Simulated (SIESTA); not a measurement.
# Several settings converged on TiAl (P4mm, 2 atoms in the cell)

```yaml
crystal:
  lattice:
    - [2.84415, 0.00000, 0.00000]
    - [0.00000, 2.84415, 0.00000]
    - [0.00000, 0.00000, 4.09035]
  atoms:
    - { symbol: Ti, position: [0.00000, 0.00000, 0.01222] }
    - { symbol: Al, position: [0.50000, 0.50000, 0.50000] }
```

Base method: GGA PBE, numerical atomic orbitals DZP, PseudoDojo PBE standard norm-conserving potentials (rewritten from UPF to PSML) (SIESTA 5.4.2).

Base settings: XC.functional = GGA; XC.authors = PBE; potentials = PseudoDojo PBE standard; PAO.BasisSize = DZP; PAO.EnergyShift = 0.005 Ry; MeshCutoff = 350 Ry; kgrid.MonkhorstPack = 5 5 4; OccupationFunction = MP; OccupationMPOrder = 0; ElectronicTemperature = 1160.45 K.

Core times come from one kind of shared machine, to one figure; runs under 30 s give none.

**The k-point mesh**

The second cell is the first with its lattice scaled by 0.98.

Only quantities that move along the ladder and can be compared are tabulated.

| kgrid.MonkhorstPack | free energy less the last step's (meV/atom) | energy of the compressed cell less the first (meV/atom) | pressure (GPa) | largest difference of a force vector from the last step's (eV/Å) | core time / last (rough) |
|---|---|---|---|---|---|
| 2 2 2 | -160.06 | -6.56 | -4.34 | 0.617 | 0.5 |
| 3 3 3 | 13.13 | -1.59 | -3.65 | 0.088 | 0.5 |
| 5 5 3 | 29.98 | 7.64 | -2.27 | 0.020 | 0.6 |
| 5 5 4 | 30.36 | 6.55 | -2.42 | 0.012 | 0.7 |
| 7 7 5 | 2.15 | 5.72 | -2.58 | 0.016 | 0.6 |
| 9 9 6 | 2.16 | 5.74 | -2.58 | 0.013 | 0.6 |
| 10 10 7 | 0.00 | 5.50 | -2.60 | 0.000 | 1 |

Coarsest kgrid.MonkhorstPack that holds the energy of the compressed cell less the first within 0.5 meV/atom of the last step, with all finer ones: 7 7 5; the step before is off by 1.0 meV/atom.

Coarsest kgrid.MonkhorstPack that holds the forces within 0.01 eV/Å: not settled: the last two steps still differ by 0.013 eV/Å, over half the tolerance, so the ladder does not show it.

Coarsest kgrid.MonkhorstPack that holds the free energy within 5 meV/atom of the last step, with all finer ones: 7 7 5; the step before is off by 30 meV/atom.

Two neighbours can agree and both be off: 5 5 3 and 5 5 4 differ by 0.37 meV/atom in the free energy, yet lie about 30 meV/atom from the last step.

**The k-point mesh at a smearing width of 0.05 eV**

In this ladder: ElectronicTemperature = 580.23 K.

The second cell is the first with its lattice scaled by 0.98.

Only quantities that move along the ladder and can be compared are tabulated.

| kgrid.MonkhorstPack | free energy less the last step's (meV/atom) | energy of the compressed cell less the first (meV/atom) | pressure (GPa) | largest difference of a force vector from the last step's (eV/Å) | core time / last (rough) |
|---|---|---|---|---|---|
| 4 4 3 | 40.41 | 6.94 | -2.45 | 0.004 | 0.3 |
| 6 6 4 | 1.27 | 6.25 | -2.55 | 0.007 | 0.3 |
| 9 9 6 | 2.73 | 5.63 | -2.60 | 0.013 | 0.4 |
| 10 10 7 | 1.13 | 5.32 | -2.63 | 0.003 | 0.6 |
| 15 15 11 | 0.00 | 5.07 | -2.67 | 0.000 | 1 |

State of the free energy at the end of the ladder: still drifting one way, by 2.7 meV/atom over the last two steps, so the last step is no safe reference.

Coarsest kgrid.MonkhorstPack that holds the forces within 0.01 eV/Å of the last step, with all finer ones: 10 10 7; the step before is off by 0.013 eV/Å.

Coarsest kgrid.MonkhorstPack that holds the pressure within 0.2 GPa of the last step, with all finer ones: 6 6 4, at about 0.3 of the last step's time; the step before is off by 0.22 GPa.

**The width of Gaussian smearing**

In this ladder: kgrid.MonkhorstPack = 8 8 7.

Narrow widths need finer meshes than wide ones, so the last steps can hold mesh noise.

Only quantities that move along the ladder and can be compared are tabulated; pressure and forces are left out, as mesh noise rules them at narrow widths.

```csv
ElectronicTemperature,free energy less the last step's (meV/atom)
11604.5 K,-217.77
5802.26 K,-56.28
3481.36 K,-20.18
1160.45 K,0.00
```

Widest ElectronicTemperature that holds the free energy within 5 meV/atom: not settled: the last two steps still differ by 20 meV/atom, over half the tolerance, so the ladder does not show it.

On the base run: the starting cell has typed, rounded lattice constants, without a prior relaxation at this level. Its lattice was rescaled by up to half a per cent. One atom was moved a little off its site on purpose. Spin polarisation is off. Values carry the incompleteness of an atom-centred basis. Without a gap this mesh is coarse (it stands for a supercell whose shortest vector is 14 Å).

Left out of this page: 2 runs of the series outside the window shown, repeating another row's setting, or not comparable.
